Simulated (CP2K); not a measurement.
A self-consistent single point of CaP₂H₆O₇ (P-1, 32 atoms in the cell) with CP2K.

Method: PBEsol-D3(0), GPW, DZVP-MOLOPT-SR-GTH basis, GTH-PBE potentials (GTH_POTENTIALS) (CP2K).

```
CaP2H6O7
1.0
    6.89292     0.00000     0.00000
    0.71785     7.11154     0.00000
    0.74461     3.03785     7.61751
Ca P O H
2 4 14 12
Direct
  0.64084   0.13039   0.26545
  0.35916   0.86961   0.73455
  0.18703   0.03862   0.28239
  0.81297   0.96138   0.71761
  0.74489   0.59192   0.31997
  0.25511   0.40808   0.68003
  0.69560   0.31840   0.95404
  0.30440   0.68160   0.04596
  0.33483   0.11869   0.11305
  0.66517   0.88131   0.88695
  0.98973   0.16313   0.25713
  0.01027   0.83687   0.74287
  0.31007   0.03994   0.42806
  0.68993   0.96006   0.57194
  0.60355   0.45708   0.28996
  0.39645   0.54292   0.71004
  0.96621   0.52289   0.27500
  0.03379   0.47711   0.72500
  0.71334   0.82143   0.21515
  0.28666   0.17857   0.78485
  0.15500   0.85800   0.30800
  0.84500   0.14200   0.69200
  0.73800   0.56500   0.48300
  0.26200   0.43500   0.51700
  0.30800   0.12700   0.00900
  0.69200   0.87300   0.99100
  0.97200   0.39300   0.26400
  0.02800   0.60700   0.73600
  0.60200   0.38400   0.88600
  0.39800   0.61600   0.11400
  0.80500   0.34900   0.90000
  0.19500   0.65100   0.10000
```

Reference input (self-consistent single point, DFT PBEsol, GPW, DZVP-MOLOPT-SR-GTH basis, GTH-PBE potentials (GTH_POTENTIALS)): CUTOFF = 500 Ry; REL_CUTOFF = 40 Ry; SMEAR/METHOD = FERMI_DIRAC; ELECTRONIC_TEMPERATURE = 1160.45 K; KPOINTS/SCHEME = MONKHORST-PACK 3 3 3; XC_FUNCTIONAL = PBE:PBESOL; Ca/BASIS_SET = DZVP-MOLOPT-SR-GTH-q10; Ca/POTENTIAL = GTH-PBE-q10; P/BASIS_SET = DZVP-MOLOPT-SR-GTH-q5; P/POTENTIAL = GTH-PBE-q5; O/BASIS_SET = DZVP-MOLOPT-SR-GTH-q6; O/POTENTIAL = GTH-PBE-q6. This run's input differs from it in these lines:

```diff
@@ -48,2 +48,11 @@
       &END XC_FUNCTIONAL
+      &VDW_POTENTIAL
+        DISPERSION_FUNCTIONAL PAIR_POTENTIAL
+        &PAIR_POTENTIAL
+          TYPE DFTD3
+          PARAMETER_FILE_NAME dftd3.dat
+          REFERENCE_FUNCTIONAL PBEsol
+          R_CUTOFF 15
+        &END PAIR_POTENTIAL
+      &END VDW_POTENTIAL
     &END XC
```

Log, with long lists cut:

```
 SCF WAVEFUNCTION OPTIMIZATION

  Step     Update method      Time    Convergence         Total energy    Change
     1 NoMix/Diag. 0.30E+00      -     1.97828050      -330.5010984951 -3.31E+02
     2 Broy./Diag. 0.30E+00      -     0.18852730      -310.6595686967  1.98E+01
     3 Broy./Diag. 0.30E+00      -     0.13256769      -325.2454256929 -1.46E+01
     4 Broy./Diag. 0.30E+00      -     0.01844972      -330.9851107969 -5.74E+00
     5 Broy./Diag. 0.30E+00      -     0.01450705      -330.3257692052  6.59E-01
     6 Broy./Diag. 0.30E+00      -     0.00629415      -330.8322840486 -5.07E-01
   [... lines left out ...]
    14 Broy./Diag. 0.30E+00      -     0.00004470      -331.0558297977 -2.70E-04
    15 Broy./Diag. 0.30E+00      -     0.00002256      -331.0560852500 -2.55E-04
    16 Broy./Diag. 0.30E+00      -     0.00001512      -331.0563210040 -2.36E-04
    17 Broy./Diag. 0.30E+00      -     0.00000750      -331.0562924114  2.86E-05
    18 Broy./Diag. 0.30E+00      -     0.00001155      -331.0562308759  6.15E-05
    19 Broy./Diag. 0.30E+00      -     0.00000217      -331.0562269988  3.88E-06
    20 Broy./Diag. 0.30E+00      -     0.00000226      -331.0562213524  5.65E-06
    21 Broy./Diag. 0.30E+00      -     0.00000093      -331.0562532550 -3.19E-05
  *** SCF run converged in    21 steps ***

  Overlap energy of the core charge distribution:               0.00000976863084
  Self energy of the core charge distribution:               -808.56002234130631
  Core Hamiltonian energy:                                    222.72902655030248
  Hartree energy:                                             325.46272807357650
  Exchange-correlation energy:                                -70.61961489437535
  Dispersion energy:                                           -0.06838041184134
  Electronic entropic energy:                                  -0.00000000000248
  Fermi energy:                                                 0.09394448969321

  Total energy:                                              -331.05625325501563
   [... lines left out ...]

 STRESS| Analytical stress tensor [bar]
 STRESS|                        x                   y                   z
 STRESS|      x        6.81277813591E+04   1.19016009942E+04   7.42873990562E+03
 STRESS|      y        1.19016009942E+04   4.22702027357E+04   1.15894772304E+04
 STRESS|      z        7.42873990562E+03   1.15894772304E+04   1.08064441937E+05
 STRESS| 1/3 Trace                                             7.28208086772E+04
```

The run converged in 21 iterations. Against the reference run the pressure goes from 8.07 to 7.28 GPa, the largest force moves little (10.415 to 10.411 eV/Å) and the gap on the mesh stays at 6.493 eV.

The starting cell comes from a database of published, mostly measured structures (it also holds non-ambient and calculated ones), without a prior relaxation at this level. Its lattice was rescaled by a random factor within 2.5 % of one. Values carry the incompleteness of an atom-centred basis. The potentials were made for another functional than the one used. The atoms are unrelaxed, and the bonds to hydrogen are too short, as is common in X-ray structures. This gives forces of up to about 10 eV/Å and adds strongly to the pressure, so the 7 GPa don't tell how far the cell is from its equilibrium volume.

Cost on one core of a shared machine: roughly 3 min.
